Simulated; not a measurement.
**BP, response to strain**

The parent structure is BP in the zinc blende structure (space group F-43m, No. 216; a = 4.5202 Å). Axes: x, y, z lie along the cube axes.

Strains are applied to the cell and any free atomic positions relax.

All numbers come from plane-wave PAW DFT at the PBEsol level (unnamed code 420 eV), no spin-orbit coupling.

Candidates:
(a) uniaxial strain ε_zz = +2.00 %
(b) uniaxial strain ε_zz = +1.50 %
(c) uniaxial strain ε_zz = −2.00 %

Base values:

The band gap is 1.11 eV.

Q: Order them by band gap, lowest first.

A: (c) uniaxial strain ε_zz = −2.00 % (0.78 eV), (a) uniaxial strain ε_zz = +2.00 % (1.01 eV), (b) uniaxial strain ε_zz = +1.50 % (1.04 eV)

Gaps are Kohn–Sham eigenvalue differences; semilocal functionals usually give less than the measured gap. No phonon test of stability was made.
